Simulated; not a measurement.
```yaml
crystal:
  lattice:
    - [4.38321, 0.00000, 0.00000]
    - [0.00000, 7.15444, 0.00000]
    - [0.00000, 0.00000, 29.05790]
  atoms:
    - { symbol: Cd, position: [0.00000, 0.01001, 0.00257] }
    - { symbol: S, position: [0.00000, 0.37639, 0.00366] }
    - { symbol: Cd, position: [0.50000, 0.50895, 0.04063] }
    - { symbol: S, position: [0.50000, 0.87653, 0.03897] }
    - { symbol: Cd, position: [0.50000, 0.00805, 0.12151] }
    - { symbol: S, position: [0.50000, 0.37652, 0.12338] }
    - { symbol: Cd, position: [0.00000, 0.50777, 0.16038] }
    - { symbol: S, position: [0.00000, 0.87621, 0.15826] }
    - { symbol: Cd, position: [0.00000, 0.00777, 0.24094] }
    - { symbol: S, position: [0.00000, 0.37621, 0.24307] }
    - { symbol: Cd, position: [0.50000, 0.50805, 0.27981] }
    - { symbol: S, position: [0.50000, 0.87652, 0.27794] }
    - { symbol: Cd, position: [0.50000, 0.00895, 0.36069] }
    - { symbol: S, position: [0.50000, 0.37653, 0.36236] }
    - { symbol: Cd, position: [0.00000, 0.51001, 0.39876] }
    - { symbol: S, position: [0.00000, 0.87639, 0.39766] }
    - { symbol: Cd, position: [0.00000, 0.99329, 0.48158] }
    - { symbol: Se, position: [0.00000, 0.37071, 0.48441] }
    - { symbol: Cd, position: [0.50000, 0.49562, 0.52758] }
    - { symbol: Se, position: [0.50000, 0.87143, 0.52568] }
    - { symbol: Cd, position: [0.50000, 0.99622, 0.61284] }
    - { symbol: Se, position: [0.50000, 0.37174, 0.61453] }
    - { symbol: Cd, position: [0.00000, 0.49650, 0.65785] }
    - { symbol: Se, position: [0.00000, 0.87206, 0.65642] }
    - { symbol: Cd, position: [0.00000, 0.99650, 0.74347] }
    - { symbol: Se, position: [0.00000, 0.37206, 0.74491] }
    - { symbol: Cd, position: [0.50000, 0.49622, 0.78848] }
    - { symbol: Se, position: [0.50000, 0.87174, 0.78680] }
    - { symbol: Cd, position: [0.50000, 0.99562, 0.87374] }
    - { symbol: Se, position: [0.50000, 0.37143, 0.87564] }
    - { symbol: Cd, position: [0.00000, 0.49329, 0.91975] }
    - { symbol: Se, position: [0.00000, 0.87071, 0.91691] }
```

Method: PBE (plane waves to 420 eV, PAW). Spin–orbit coupling is left out; PBE gaps are too small against experiment. Its k-point mesh 6×4×1, Fermi–Dirac width 0.01 eV.

This cell holds two materials in layers. Name them, and give its gap and band alignment.

A (10-10) superlattice of 4 layers of CdS and 4 of CdSe (both in the wurtzite type), in-plane lattice that of CdSe; the cell holds Cd16S8Se8. Offsets are the edge of CdSe less that of CdS.
- strain of bulk CdS held on this lattice, in plane and along the normal: +4.45 and +4.77 %, then -4.52 %
- PBE gap of the superlattice over the mesh and listed points off it: 0.59 eV
- valence offset, CdSe less CdS (PBE): +0.20 eV
- conduction offset, CdSe less CdS (PBE): -0.02 eV
